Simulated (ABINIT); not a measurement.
Troubleshooting ABINIT: a failed run on AgI (P6_3mc, 8 atoms in the cell). The aim is a self-consistent single point with DFT, PBEsol, plane waves, PAW (JTH v2.0 PBE PAW, files made for PBE).

Cell that was meant: a = 4.4549 Å, b = 4.4549 Å, c = 15.0884 Å, α = 90.00°, β = 90.00°, γ = 120.00°.

Part of the input:

```
# AgI, JTH v2.0 PBE PAW
pp_dirpath "./"
pseudos "Ag.GGA_PBE-JTH.xml, I_pbe.GGA_PBE-JTH.xml"
acell 3*1.0 Angstrom
rprim
         4.4549082890   -0.0000000671    0.0000000000
```

Log, with long lists cut:

```
     HAVE_FC_ISO_C_BINDING  HAVE_FC_ISO_FORTRAN_2008        HAVE_FC_LONG_LINES

        HAVE_FC_MOVE_ALLOC  HAVE_FC_ON_THE_FLY_SHAPE           HAVE_FC_PRIVATE

         HAVE_FC_PROTECTED           HAVE_FC_SHIFTLR         HAVE_FC_STREAM_IO

            HAVE_FC_SYSTEM                HAVE_FFTW3          HAVE_FORTRAN2003

                 HAVE_HDF5             HAVE_HDF5_MPI        HAVE_LIBPAW_ABINIT

      HAVE_LIBTETRA_ABINIT                HAVE_LIBXC                  HAVE_MPI

                 HAVE_MPI2         HAVE_MPI2_INPLACE       HAVE_MPI_IALLGATHER

       HAVE_MPI_IALLREDUCE        HAVE_MPI_IALLTOALL       HAVE_MPI_IALLTOALLV

           HAVE_MPI_IBCAST         HAVE_MPI_IGATHERV        HAVE_MPI_INTEGER16

               HAVE_MPI_IO HAVE_MPI_TYPE_CREATE_S...               HAVE_NETCDF

       HAVE_NETCDF_FORTRAN   HAVE_NETCDF_FORTRAN_MPI           HAVE_NETCDF_MPI

             HAVE_OS_LINUX         HAVE_TIMER_ABINIT
 ++++++++++++++++++++++++++++++++++++++++++++++++++++++++++++++++++++++++++++++

 Netcdf library supports MPI-IO
-instrng: 39 lines of input have been read from file run.abi

 For atom type 1, psp file is ./Ag.GGA_PBE-JTH.xml
 For atom type 2, psp file is ./I_pbe.GGA_PBE-JTH.xml

--- !ERROR
src_file: m_pspheads.F90
src_line: 133
mpi_rank: 0
message: |
    Fortran open returned iostat: 2 while opening file: ./I_pbe.GGA_PBE-JTH.xml
    Runtime error message: Cannot open file './I_pbe.GGA_PBE-JTH.xml': No such file or directory
...

 abinit_abort: decision taken to exit. Check above messages for more info
Abort(13) on node 0 (rank 0 in comm 0): application called MPI_Abort(MPI_COMM_WORLD, 13) - process 0

--- !ERROR
src_file: m_pspheads.F90
src_line: 133
mpi_rank: 0
message: |
    Fortran open returned iostat: 2 while opening file: ./I_pbe.GGA_PBE-JTH.xml
    Runtime error message: Cannot open file './I_pbe.GGA_PBE-JTH.xml': No such file or directory
...
```

Question: From the messages shown, name the fault and mend the input.

Answer: The fault is a potential or basis that cannot be found. The input names a file or set that is not where the program looks, or that does not exist under that name. To fix it, correct the name or place the file. The program stopped before any SCF iteration.

An input that runs soundly differs in these lines (not the only fix; some lines may just follow from the change or write a value another way):
```diff
-pseudos "Ag.GGA_PBE-JTH.xml, I_pbe.GGA_PBE-JTH.xml"
+pseudos "Ag.GGA_PBE-JTH.xml, I.GGA_PBE-JTH.xml"
```

With that input, the run converged in 14 iterations: free energy E − TS -5433.91 eV; top of the valence band (on the code's own zero) -2.87 eV; gap on the k-point mesh 1.46 eV; pressure -0.35 GPa; largest force (vector length) 0.023 eV/Å (DFT, PBEsol, plane waves, PAW (JTH v2.0 PBE PAW, files made for PBE)).

On the sound input: the starting cell comes from a database of computed structures (which also holds hypothetical and non-ambient phases and stackings), without a prior relaxation at this level. Its lattice was rescaled by a random factor within 2.5 % of one. Spin-orbit coupling is off. The potentials were made for another functional than the one used.
